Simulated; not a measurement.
The starting structures come from a database of crystals and need not be the phases stable at ambient conditions.

 Where the default PAW files enter, the runs use the earlier of the program's two default sets.

Given:

```
CELL_PARAMETERS angstrom
      5.64750     0.00000     0.00000
      0.00000     5.64750     0.00000
      2.82375    -2.82375     5.66217
ATOMIC_POSITIONS crystal
  Zn 0.25000 0.25000 0.50000
  Zn 0.00000 0.00000 0.00000
  Sn 0.75000 0.75000 0.50000
  Sn 0.50000 0.50000 0.00000
  P  0.62500 0.35362 0.25000
  P  0.35362 0.12500 0.75000
  P  0.12500 0.89638 0.25000
  P  0.89638 0.62500 0.75000
```

Space group of this cell: I-42d, chalcopyrite. The cell is taken as given.

Computed with r2SCAN (plane waves, PAW).

The current runs along the normal of the first two printed vectors; no spin-orbit coupling. Scaled by the factor s: both lengths across the current (ions clamped). Meshes 6×6×6 and 6×6 across the current in all rows.

```csv
s,mean pressure (GPa),slowest mid-gap decay constant κ (1/Å)
0.98,3.5,0.106
1.00,0.1,0.089
1.02,-2.6,?
```

Problem. Take the slope of the slowest mid-gap decay constant κ against ln s from the two given rows, extrapolate to s = 1.02, and say what the run there gives.

Solution. Slope = (0.106 − 0.089) / ln 0.98 = -0.841 1/Å. The line gives 0.089 + (-0.841) × ln 1.02 = 0.072 1/Å. The run gives 0.070 1/Å, slightly below the line.
